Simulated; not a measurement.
This concerns the strain energy of MgTe, cell A over cell B. The value is E(A) − E(B), in meV per atom.

A: MgTe (wurtzite, P6₃mc), 4 atoms in the cell, strained: lattice held at the given values, k-point mesh 8×8×4 on the run's own vectors.
```yaml
crystal:
  lattice:
    - [4.40659, 0.00000, 0.00000]
    - [-2.20330, 3.81622, 0.00000]
    - [0.00000, 0.00000, 7.58657]
  atoms:
    - { symbol: Mg, position: [0.33333, 0.66667, 0.00266] }
    - { symbol: Mg, position: [0.66667, 0.33333, 0.50266] }
    - { symbol: Te, position: [0.33333, 0.66667, 0.36734] }
    - { symbol: Te, position: [0.66667, 0.33333, 0.86734] }
```

B: MgTe (wurtzite, P6₃mc), 4 atoms in the cell, strained: lattice held at the given values, k-point mesh 8×8×4 on the run's own vectors.
```yaml
crystal:
  lattice:
    - [4.59020, 0.00000, 0.00000]
    - [-2.29510, 3.97523, 0.00000]
    - [0.00000, 0.00000, 7.43781]
  atoms:
    - { symbol: Mg, position: [0.33333, 0.66667, 0.99647] }
    - { symbol: Mg, position: [0.66667, 0.33333, 0.49647] }
    - { symbol: Te, position: [0.33333, 0.66667, 0.37353] }
    - { symbol: Te, position: [0.66667, 0.33333, 0.87353] }
```

Plane-wave PAW calculations with the program, its default PAW set, cutoff 420 eV. The structures are at rest with PBE, within the held lattices; other levels are single points on them. HSE06 runs on coarser k-point meshes, mended by the PBE difference between the two meshes. Neutral cells; Fermi-Dirac smearing of at most 0.05 eV in the solids, energies taken to zero width. The lattices are those relaxed with PBE or held as stated, so at other levels the solids can be strained, which adds to the spread. A dispersion term (D3(BJ), or D4 for r2SCAN) was computed beside these levels and is taken off wherever the name lacks it. Static lattices, no vibrational contributions. The runs are scalar-relativistic, without spin-orbit coupling.

Levels: PBE, PBE+D3(BJ), LDA, PBEsol, HSE06, HSE06+D3(BJ).

### Question
Which lies lower at each level?

### Answer
MgTe (wurtzite, P6₃mc) (B): PBE (29), PBE+D3(BJ) (8), PBEsol (14), HSE06 (20); too close to call: LDA (-1); MgTe (wurtzite, P6₃mc) (A): HSE06+D3(BJ) (-7) (values in meV/atom; within 2 meV/atom of zero counts as too close to call). The levels shown span 36 meV/atom, from HSE06+D3(BJ) (-7) to PBE (29). They disagree on the sign.
